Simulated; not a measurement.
Input and output of a self-consistent single point for a (111) slab of CaMgNi4 (cut from a parent of space group no. 216; 12 atoms in the cell).

Level of theory: LDA (PW92), default PAW files made with PBE (plane waves).

```
CaMgNi4
1.0
    4.92497     0.00000     0.00000
    2.46249     4.26515     0.00000
    0.00000     0.00000    20.53068
Ca Mg Ni
2 2 8
Direct
  0.60847   0.60847   0.34095
  0.94180   0.94180   0.53682
  0.94180   0.94180   0.38992
  0.27514   0.27514   0.58578
  0.94431   0.44055   0.46318
  0.44055   0.94431   0.46318
  0.27514   0.27514   0.36599
  0.44055   0.44055   0.46318
  0.27764   0.77388   0.65905
  0.77388   0.27764   0.65905
  0.60847   0.60847   0.56185
  0.77388   0.77388   0.65905
```
Moments meant for the start (each program seeds them in its own way; μB, in the order of the atoms Ca Ca Mg Mg Ni Ni Ni Ni Ni Ni Ni Ni): 0.0 0.0 0.0 0.0 2.0 2.0 2.0 2.0 2.0 2.0 2.0 2.0.

Reference input (self-consistent single point, DFT, LDA (PW92), plane waves, default PAW files made with PBE): basis.ecutwfc = 30.9 Ry; kpoints.mp_grid.grid = 4 4 1; hamiltonian.xc = lda; hamiltonian.pseudopotentials = {kind: paw} (the program's default PAW files); magnetization.spin_polarized = true; scf.occupations.method = fermi_dirac; scf.occupations.width = 0.0073 Ry. This run's input differs from it in these lines:

```diff
@@ -5,2 +5,3 @@
     - [0.000000, 0.000000, 20.530684]
+  periodic: [true, true, false]
   atoms:
@@ -32,3 +33,2 @@
   eigenvalues: true
-  stress: true
```

Log, with long lists cut:

```
SCF iter   1: F=—  HF=-53528.778583 eV  |F-HF|=—  |Δ(HF+E_count)|=         —  Δρ=6.70e-2 (↑6.70e-2 ↓6.38e-2)  dr2=2.99e1  dr2_m=2.95e1  M=4.449 μB ∫|m|=5.243 μB  β_m=0.30  ethr=3.10e-3  ⟨swp⟩=18.8  Hψ=7619  notcnv=0  defer=22
Mixer restart at iter 1: flushing history
all-band conjugate gradients solve this SCF's bands
preconditioner: auto → LDOS
spin=Collinear: LDOS preconditioning applied to the charge; magnetization (m = ρ↑ − ρ↓) channel mixes plain (no charge-response kernel on spin).
   [... lines left out ...]
iter 31 met the thresholds in force, and the SCF goes on: an eigenvalue changes by 1.43 meV, over its tolerance of 1.00 meV (output.eigenvalues, Limitations)
SCF iter  31: F=-53532.799619 eV  HF=-53532.799619 eV  |F-HF|=1.75e-10  |Δ(HF+E_count)|=  5.89e-10  Δρ=6.96e-8 (↑2.64e-8 ↓6.96e-8)  dr2=2.01e-10  dr2_m=4.90e-12  M=1.782 μB ∫|m|=2.059 μB  β_m=1.00  ethr=1.00e-12  ⟨swp⟩=1.5  Hψ=2199  notcnv=0  κ⁻¹=8.9e-5(r=8)
SCF iter  32: F=-53532.799619 eV  HF=-53532.799619 eV  |F-HF|=3.42e-10  |Δ(HF+E_count)|=  2.76e-10  Δρ=1.55e-8 (↑1.78e-9 ↓1.55e-8)  dr2=7.57e-12  dr2_m=4.31e-13  M=1.782 μB ∫|m|=2.059 μB  ethr=1.00e-12  ⟨swp⟩=1.6  Hψ=2169  notcnv=0
SCF 1 converged in 32 iterations: F = -53532.799619 eV  dr2 = 7.57e-12
an eigenvalue changed by more than its tolerance at an iteration that met the thresholds in force, so the SCF went on 13 times, its first undamped step at …
Magnetization: 1.7817 μB (92.8909 up, 91.1091 down)
Absolute magnetization: 2.0603 μB (∫|ρ↑−ρ↓|, with the PAW one-centre terms)
Spin contamination: 0.1017 ħ² per cell (⟨S²⟩ above its minimum at these occupations)
Per-site moments (μB) at R_I (Å): [(0.0004830411698668697, 1.1919250084575685), (-0.015891684956253566, 1.1919205179215757), (-0.0002543342414610386, 1.1902973918702897), (-0.012833861007864678, 1.1902811528397501), (0.059641812533637734, [...]
Free energy (F): -53532.799619 eV
Internal energy: -53532.324366 eV  (E = F + TS)
   [... lines left out ...]
Fermi energy:    -4.312262 eV
   [... lines left out ...]
  atom  10  Ni    -0.00000000    -0.00184198    -0.76716241
  atom  11  Ni     0.00000000     0.00000000     0.14772150
  atom  12  Ni     0.00159521     0.00092099    -0.76716241
  ° read free of the cell's end (the report's vacuum.weakly_bound_levels)
  °? not known for the slab's own: over its row's bound_up_to_ev there, or no deeper under its free states than its continued_xc_part_ev in size
```

The run converged in 32 iterations. 

The starting cell comes from a database of computed structures (which also holds hypothetical and non-ambient phases and stackings), without a prior relaxation at this level. The slab is cut from that crystal, and its faces are unrelaxed. Its lattice was rescaled by up to half a per cent. The moments shrank to a small part of their start, a low-spin state that need not be the lowest. Forces in this geometry exceed 1 eV/Å.

These are the values that this program gave, and no reference: magnetic slabs can end in a higher state.

Cost on one core of a shared machine: roughly 3 min.

Keys are those of the program.
